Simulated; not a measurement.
Consider ZnInGaO$_{4}$ in an ordered model cell (space group R3m, No. 160); in the real crystal Ga and Zn share their sites at random.

```
CELL_PARAMETERS angstrom
      1.67802     0.96880     8.70383
     -1.67802     0.96880     8.70383
      0.00000    -1.93761     8.70383
ATOMIC_POSITIONS crystal
  In 0.99692 0.99692 0.99692
  Ga 0.21295 0.21295 0.21295
  Zn 0.78120 0.78120 0.78120
  O  0.13648 0.13648 0.13648
  O  0.87896 0.87896 0.87896
  O  0.28877 0.28877 0.28877
  O  0.70473 0.70473 0.70473
```

The values are results of PBE (PAW, without spin-orbit coupling), not measurements.

Carriers are added at fixed cell with a uniform background, and the atoms are relaxed. All runs are without spin polarisation, though holes in flat oxygen bands may favour a magnetic state; the Fermi–Dirac width is that of 300 K.

One change was made to it. Results:

```csv
quantity,base,after
Fermi level relative to the doped band's edge (positive inside the band; to 0.05 eV),–,+3.25 eV
gap between the host's bands,1.11 eV,0.95 eV
```

Task: What was done to the base?
A) electrons 2.0×10^21 cm⁻³
B) electrons 1.0×10^22 cm⁻³
C) holes 2.0×10^22 cm⁻³
D) holes 1.0×10^22 cm⁻³

Result: B, electrons 1.0×10^22 cm⁻³. For comparison, the Fermi level from band edge in the other runs: electrons 2.0×10^21 cm⁻³ gives +1.65 eV; holes 2.0×10^22 cm⁻³ gives +0.15 eV; holes 1.0×10^22 cm⁻³ gives +0.10 eV.

Carriers are added with a uniform compensating background; total energy and stress of such cells depend on the potential's zero and are not compared; many-body gap narrowing is missing at this level. Stability against distortions was not tested.
